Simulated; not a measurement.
Lattice parameter c of BN (R3m, No. 160, 2 atoms in the cell; start mp-13150; layered rhombohedral BN, with c along the stacking of the sheets) at several levels of theory

No measured value is used here.

```json
[
 {"level (code)": "LDA", "value (Å)": "9.682"},
 {"level (code)": "PBE", "value (Å)": "12.854"},
 {"level (code)": "PBE-D3(BJ)", "value (Å)": "9.887"},
 {"level (code)": "r²SCAN+rVV10", "value (Å)": "9.757"},
 {"level (code)": "HSE06", "value (Å)": "12.139"}
]
```

The sheets are held together largely by dispersion, which plain PBE and HSE06 lack: their layers barely bind, and their c is long and only loosely fixed. LDA lacks dispersion too. Its short c comes from spurious binding between the sheets, not from a description of dispersion.

At every level the cell has the start's symmetry (R3m), so it can be a saddle point above a distorted one. Cutoffs and k meshes differ between the levels. The program's density-functional and Hartree–Fock values are scalar-relativistic unless marked +SOC, with PAW data made under PBE.

A start named mp-… is a Materials Project structure, which need not be a measured phase.

The program is a quantum-chemistry and plane-wave code.
